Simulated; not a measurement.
Consider a (110) superlattice of 4 layers of Si and 4 of Ge (both in the diamond structure), in-plane lattice that of Si; the cell holds Si8Ge8.

Method: PBE (plane waves to 420 eV, PAW). Spin–orbit coupling is left out; PBE gaps are too small against experiment. Its k-point mesh 8×6×2, Fermi–Dirac width 0.01 eV.

Question: Predict its period and gap.

Answer: 
* **period**: 16.08 Å
* **in-plane lattice vector**: 3.869 Å
* **strain of bulk Ge held on this lattice, in plane and along the normal**: about -5 % along both in-plane axes, then about +3 %
* **PBE gap of the superlattice over the mesh and listed points off it**: closed, bands overlapping by 0.1 eV
